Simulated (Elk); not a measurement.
Input and output of a self-consistent single point for ZrSnTe (P4/nmm, 6 atoms in the cell) (Elk)

Computed with PBEsol, all-electron FP-LAPW, Elk's shipped species files, APW+lo basis with extra local orbitals run with Elk.

Input as run:

```
tasks
  0

xctype
  22

tforce
  .true.

rgkmax
  8.0

gmaxvr
  18.0

lmaxapw
  10

lmaxo
  8

nxlo
  2

lorbcnd
  .true.

lradstp
  2

nrmtscf
  2.0

rmtscf
  0.99

lmaxi
  4

stype
  0

swidth
  0.00499791

maxscl
  100

avec
    7.7400366373    0.0000000000    0.0000000000
    0.0000000000    7.7400366373    0.0000000000
    0.0000000000    0.0000000000   16.5978500567

atoms
  3
  'Zr.in'
  2
  0.5000000000  0.0000000000  0.2635700000    0.0 0.0 0.0
  0.0000000000  0.5000000000  0.7364300000    0.0 0.0 0.0
  'Sn.in'
  2
  0.0000000000  0.0000000000  0.0000000000    0.0 0.0 0.0
  0.5000000000  0.5000000000  0.0000000000    0.0 0.0 0.0
  'Te.in'
  2
  0.5000000000  0.0000000000  0.6194100000    0.0 0.0 0.0
  0.0000000000  0.5000000000  0.3805900000    0.0 0.0 0.0

ngridk
  5 5 3
```

Output, abridged:

```
│ Elk code version 10.2.4 │

All units are atomic (Hartree, Bohr, etc.)

│ Ground-state run starting from atomic densities │

Lattice vectors :
   7.740036637       0.000000000       0.000000000
   0.000000000       7.740036637       0.000000000
   0.000000000       0.000000000       16.59785006

Unit cell volume      :    994.3467755
Brillouin zone volume :   0.2494604695

Muffin-tin inner radius fraction :   0.1000000000E-01

Nuclei treated as point charges

Species :    1 (Zr)
 parameters loaded from : Zr.in
 name : zirconium
 nuclear charge    :   -40.00000000
 electronic charge :    40.00000000
 atomic mass :    166291.1791
 muffin-tin radius :    2.574000000
 number of radial points in muffin-tin :   1199
 atomic positions (lattice), magnetic fields (Cartesian) :
   1 :   0.25000000  0.25000000  0.26357000    0.00000000  0.00000000  0.00000000
   2 :  -0.25000000 -0.25000000 -0.26357000    0.00000000  0.00000000  0.00000000

Species :    2 (Sn)
 parameters loaded from : Sn.in
 name : tin
 nuclear charge    :   -50.00000000
 electronic charge :    50.00000000
 atomic mass :    216395.0920
 muffin-tin radius :    2.574000000
 number of radial points in muffin-tin :   1199
 atomic positions (lattice), magnetic fields (Cartesian) :
   1 :  -0.25000000  0.25000000  0.00000000    0.00000000  0.00000000  0.00000000
   2 :   0.25000000 -0.25000000  0.00000000    0.00000000  0.00000000  0.00000000

Species :    3 (Te)
 parameters loaded from : Te.in
 name : tellurium
 nuclear charge    :   -52.00000000
 electronic charge :    52.00000000
 atomic mass :    232600.5707
 muffin-tin radius :    2.574000000
 number of radial points in muffin-tin :   1199
 atomic positions (lattice), magnetic fields (Cartesian) :
   1 :   0.25000000  0.25000000 -0.38059000    0.00000000  0.00000000  0.00000000
   2 :  -0.25000000 -0.25000000  0.38059000    0.00000000  0.00000000  0.00000000

Total number of atoms per unit cell :    6

   [... lines left out ...]
Maximum |G| for potential and density :    18.00000000
 potential will be trimmed for |G| > 2 gkmax
Constant for pseudocharge density :   12
Radial integration step length :    2

G-vector grid sizes :     45    45    96
Number of G-vectors :    97883

Maximum angular momentum used for
 APW functions                      :   10
 outer part of muffin-tin           :    8
 inner part of muffin-tin           :    4

Total nuclear charge    :   -284.0000000
Total core charge       :    188.0000000
Total valence charge    :    96.00000000
Total excess charge     :    0.000000000
Total electronic charge :    284.0000000

Effective Wigner radius, rₛ :   0.9419842471

Number of empty states         :   24
Total number of valence states :   72
Total number of core states    :  188

Conduction state local-orbitals added automatically
Total number of local-orbitals :  672

Exchange-correlation functional :     22     0     0
 PBEsol, Phys. Rev. Lett. 100, 136406 (2008)
 gradient requirement :    1
 generalised gradient approximation (GGA)

Smearing type :    0
 Gaussian
Smearing width :   0.4997910000E-02
Effective electronic temperature (K) :    1578.215154

Mixing type :    3
 Broyden mixing, J. Phys. A: Math. Gen. 17, L317 (1984)

Kohn-Sham potential initialised from atomic data
│ Self-consistent loop started │
│ Loop number : 1 │
 total energy                :     -33159.5990847
│ Loop number : 2 │
 total energy                :     -33159.4881802
RMS change in Kohn-Sham potential (target) :   0.7463493725E-01 (  0.1000000000E-05)
Absolute change in total energy (target)   :   0.1109045401     (  0.1000000000E-03)
│ Loop number : 3 │
 total energy                :     -33159.3963574
RMS change in Kohn-Sham potential (target) :   0.7483693534E-01 (  0.1000000000E-05)
Absolute change in total energy (target)   :   0.1195489525     (  0.1000000000E-03)
│ Loop number : 4 │
 total energy                :     -33158.4795796
RMS change in Kohn-Sham potential (target) :   0.7248263764E-01 (  0.1000000000E-05)
Absolute change in total energy (target)   :   0.9466650113     (  0.1000000000E-03)
│ Loop number : 5 │
 total energy                :     -33148.6916955
RMS change in Kohn-Sham potential (target) :   0.4141557135E-01 (  0.1000000000E-05)
Absolute change in total energy (target)   :    10.02455037     (  0.1000000000E-03)
   [... lines left out ...]
Absolute change in total energy (target)   :   0.9020175741E-02 (  0.1000000000E-03)
│ Loop number : 13 │
 total energy                :     -33135.3648773
RMS change in Kohn-Sham potential (target) :   0.2211114083E-05 (  0.1000000000E-05)
Absolute change in total energy (target)   :   0.2958384386E-02 (  0.1000000000E-03)
│ Loop number : 14 │
 total energy                :     -33135.3645161
RMS change in Kohn-Sham potential (target) :   0.2945877517E-06 (  0.1000000000E-05)
Absolute change in total energy (target)   :   0.1100838468E-02 (  0.1000000000E-03)
│ Loop number : 15 │
 total energy                :     -33135.3644761
RMS change in Kohn-Sham potential (target) :   0.1541078689E-06 (  0.1000000000E-05)
Absolute change in total energy (target)   :   0.3151938945E-03 (  0.1000000000E-03)
│ Loop number : 16 │
 total energy                :     -33135.3644571
RMS change in Kohn-Sham potential (target) :   0.3812211297E-07 (  0.1000000000E-05)
Absolute change in total energy (target)   :   0.9776800289E-04 (  0.1000000000E-03)
Convergence targets achieved

│ Loop number : 17 │

Energies :
 Fermi                       :     0.338199618647
 sum of eigenvalues          :     -19952.8376779
 electron kinetic            :      34804.5230882
 core electron kinetic       :      33856.1290775
 Coulomb                     :     -67043.4261902
 Coulomb potential           :     -53579.0683074
 nuclear-nuclear             :     -2909.47659698
 electron-nuclear            :     -74688.8308791
 Hartree                     :      10554.8812859
 Madelung                    :     -40253.8920365
 xc potential                :     -1178.29245875
 exchange                    :     -879.340378071
 correlation                 :     -17.1209775646
 total energy                :     -33135.3644577

Density of states at Fermi energy :    67.12216514
 (states/Hartree/unit cell)

Estimated indirect band gap :   0.1046565878E-02
 from k-point      1 to k-point      9
Estimated direct band gap   :   0.3533921476E-02
 at k-point      1

Charges :
 core                        :    188.0000000
 valence                     :    96.00000000
 interstitial                :    12.05872403
 muffin-tins (core leakage)
  species :    1 (Zr)
   atom    1                 :    37.77012241     (  0.3421886582E-05)
   atom    2                 :    37.77012241     (  0.3421886582E-05)
  species :    2 (Sn)
   atom    1                 :    48.26045491     (  0.7961764611E-04)
   atom    2                 :    48.26045491     (  0.7961764611E-04)
  species :    3 (Te)
   atom    1                 :    49.94006067     (  0.4688023610E-03)
   atom    2                 :    49.94006067     (  0.4688023610E-03)
 total in muffin-tins        :    271.9412760
 total calculated charge     :    283.9986813
 total charge                :    284.0000000
 error                       :   0.1318677152E-02

│ Self-consistent loop stopped │

Forces :
 species :    1 (Zr)
  atom :    1
   Hellmann-Feynman          :    -0.00000000    0.00000000    0.17443441
   IBS                       :     0.00000000    0.00000000   -0.17307269
   total force               :     0.00000000    0.00000000    0.00136172
   [... lines left out ...]
   Hellmann-Feynman          :     0.00000000   -0.00000000   -0.17443441
   IBS                       :    -0.00000000    0.00000000    0.17307269
   total force               :    -0.00000000   -0.00000000   -0.00136172
   total magnitude           :     0.00136172
 species :    2 (Sn)
  atom :    1
   Hellmann-Feynman          :    -0.00000000    0.00000000   -0.00000000
   IBS                       :     0.00000000   -0.00000000    0.00000000
   total force               :    -0.00000000    0.00000000    0.00000000
   total magnitude           :     0.00000000
  atom :    2
   Hellmann-Feynman          :     0.00000000    0.00000000    0.00000000
   IBS                       :     0.00000000   -0.00000000    0.00000000
   total force               :     0.00000000   -0.00000000    0.00000000
   total magnitude           :     0.00000000
 species :    3 (Te)
  atom :    1
   Hellmann-Feynman          :     0.00000000    0.00000000   -0.13636111
   IBS                       :     0.00000000    0.00000000    0.13478781
   total force               :     0.00000000    0.00000000   -0.00157330
   total magnitude           :     0.00157330
  atom :    2
   Hellmann-Feynman          :    -0.00000000   -0.00000000    0.13636111
   IBS                       :     0.00000000    0.00000000   -0.13478781
   total force               :    -0.00000000   -0.00000000    0.00157330
   total magnitude           :     0.00157330
```

The run converged in 17 iterations. The count includes the last loop, which Elk runs after its targets are met.

The starting cell comes from a database of computed structures (which also holds hypothetical and non-ambient phases and stackings), without a prior relaxation at this level. Its lattice was rescaled by a random factor within 2.5 % of one. Spin-orbit coupling is off. Values depend on the basis (sphere radii, cutoffs, local orbitals), which need not be converged. The log's line on a gap gives a spacing of levels on this mesh, which the program prints for metals too.

Cost on one core of a shared machine: roughly 7 min.
